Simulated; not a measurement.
Cell and atoms of liquid or glassy (it is in mid-quench) C₁₂₈: The frame is taken from the quench, at a set temperature of 2025 K (mean kinetic temperature of the ramp that ends there 2859 K), run with the CHGNet potential and a short-range wall. The volume is set by the preparation, not predicted. It is a model cell: composition and starting density were chosen by hand, and all elements were melted together. Levels lie close to the Fermi energy in this frame, and no moments were tried. The stretch lasted under a few ps.

```xyz
128
Lattice="10.1673 0.0000 0.0000 0.0000 10.1673 0.0000 0.0000 0.0000 10.1673" Properties=species:S:1:pos:R:3 pbc="T T T"
C     10.1223     4.9435     5.1024
C      7.7162     9.7503     5.5520
C      7.8496     7.3979     5.1789
C      0.0699     8.0344     6.2007
C      8.9512     7.1543     0.7747
C      8.7303     5.1513     7.4622
C     10.0609     8.7563     2.4549
C      1.9440     7.6084     7.8942
C      6.8381     4.9022     2.1555
C      4.3984     8.6949     3.6003
C      6.9587     9.2085     1.0390
C      0.4191     3.5305     5.2483
C      0.0272     2.1082     2.0153
C      5.3847     1.3047     2.9691
C      5.5713     2.6550     5.0042
C      2.2271     1.9503     1.0052
C      2.1337     4.3719     4.3844
C      0.3218     1.6615     8.7673
C      7.3455     7.6630     1.1576
C      7.8123     1.9093     6.3588
C      6.3827     2.6080     9.1951
C      5.5982     7.5161     7.9317
C      4.4448     8.5083     7.5985
C      1.7347     6.9575     3.9725
C      5.9792     2.5009     0.3163
C      1.3732     8.2877     4.2651
C      2.7844     5.3541     2.5774
C      8.0587     2.6401     5.0423
C     10.0499     5.4549     8.3334
C      3.3491     5.5637     6.6038
C      3.4125     9.6042     4.6209
C      6.8522     4.6932     3.6273
C      8.2461     6.1013     5.1674
C      1.4331     8.6415     8.9635
C      2.5709     2.7868     8.4234
C      4.5965     1.9451     0.1402
C      9.7583     2.3619     7.8541
C      5.1345    10.0846     8.0589
C      5.4178     6.1977     7.5941
C      1.7322     1.8355     9.2684
C      3.9104     6.3834     7.4756
C      6.8885     9.2902     3.4165
C      2.4023     8.0627     1.0426
C      6.6037     1.6415     2.5179
C      9.2722     8.7281     3.8846
C      5.8483     8.6457     4.0951
C      6.3149    10.1251     7.3880
C      8.8926     5.1006     5.9931
C      9.4757     4.5140     2.8613
C      3.9099     4.2394     5.9577
C      8.7445     6.5258     9.8457
C      5.9395     5.6625     1.1344
C      4.4372     9.2311     2.2463
C      3.4240     7.7136     7.8255
C      1.6567     2.2608     7.1255
C      6.9766     7.5847     8.5286
C      6.9132     2.7101     1.3435
C      1.2753     0.7022     5.0275
C      2.1060     5.2271     9.7554
C      1.8859     4.3720     2.9667
C      1.9089     9.6330     4.3423
C      3.4114     4.0551     4.5011
C      0.2000     9.1115     9.2194
C      9.9752     9.9259     1.6537
C      1.2810     5.6465     5.0398
C      2.8845     6.4672     3.2678
C      1.2506     2.6895     1.9326
C      4.4951     5.4071     0.8421
C      7.4539     5.4079     7.7738
C      6.5753     7.3151     4.3982
C      8.4088     2.1579    10.0729
C      5.9006     3.7734     7.1722
C      5.1539     3.3439     6.0854
C      2.0137     1.3381     6.2958
C      5.3986     9.8847     9.5983
C      0.0091     1.2649     4.6522
C      6.8520     6.5223     0.9605
C      0.7820     3.3496     6.8787
C      9.1341     0.8786     3.7051
C      8.9621     3.7608     1.6803
C      5.4126     2.9252     8.0572
C      0.7653     3.8928     2.5702
C      7.7464     2.2379     8.8713
C      7.1914     0.5986     6.5547
C      3.5145     8.3022     1.7908
C      4.1202     3.4544     3.6425
C      4.0509     2.1489     8.4087
C      2.4668     8.8221    10.0109
C      4.1202     9.8264     5.8098
C      9.1022     9.0707     8.1982
C      4.0051     3.4547     2.1488
C      7.6165     3.9910     1.4181
C      9.6288     0.8507     2.4790
C     10.0442     0.0510     0.2576
C      1.2128     7.0624     1.3101
C      3.4283     5.1326     0.1539
C      9.5020     2.4943     4.5568
C      4.0431     0.8928     7.6477
C      4.9104     2.4282     3.9126
C      3.7147     7.5215     3.0900
C      1.1943     7.2676     6.9806
C      5.0659     0.3028     1.9106
C      6.5137     5.8444     4.3873
C      6.5532     9.9062     2.0883
C      8.0805     8.5093     6.0448
C      2.2041     0.9252     0.1492
C      0.0139     7.5380     1.6307
C      9.0928     8.2541     7.0104
C      3.0883    10.1652     9.9680
C      6.3682     5.0182     7.2788
C      2.1105     4.1916     8.4830
C      6.7619     3.3449     4.4028
C      8.2984     2.2577     7.5964
C      0.0907     8.3287     4.8299
C      9.9588     5.7766     9.6047
C      3.2625     0.7382     6.5291
C      9.4272     2.7703     0.8751
C      8.2734     9.8438     4.0897
C      1.0327     4.5773     7.6586
C      1.6826     5.9342     6.5652
C      3.6276     2.4851     0.9524
C      9.4826     1.0744     9.8652
C      4.6240     0.3392     0.4608
C      7.7228     6.5791     8.7579
C      7.5183     9.1470     8.5047
C      6.6282     9.6067     9.8064
C      1.1635     6.1452     0.2215
C      3.8660     4.7532     1.9146
```

These are PBE, scalar-relativistic without spin-orbit coupling (plane waves to 420 eV, PAW) values and carry that method's errors. Sampling: one k-point at (1/4, 1/4, 1/4); Fermi-Dirac width 0.1 eV; no spin polarisation. One k-point is coarse where levels lie close to the Fermi energy, as here: forces can move by some tenths of an eV/Å on a denser mesh.

Question: What static pressure (without the ions' kinetic part) does the frame have on this sampling and cutoff?

Answer: 8.47 GPa

Question: Which atoms bear the largest forces, and how large is the r.m.s. force component?

Answer: C8 (13.74 eV/Å along [0.30, 0.70, 0.65]), C62 (11.63 eV/Å along [0.01, 0.29, 0.96]), C56 (10.58 eV/Å along [-0.43, 0.86, -0.28]), C69 (10.45 eV/Å along [0.66, 0.37, 0.65]), C101 (10.28 eV/Å along [-0.44, -0.37, -0.81]), C86 (10.21 eV/Å along [0.01, -0.56, -0.83]), C5 (9.14 eV/Å along [-0.25, 0.63, 0.73]), C16 (8.87 eV/Å along [0.46, 0.73, 0.52]). The r.m.s. component is 3.00 eV/Å.
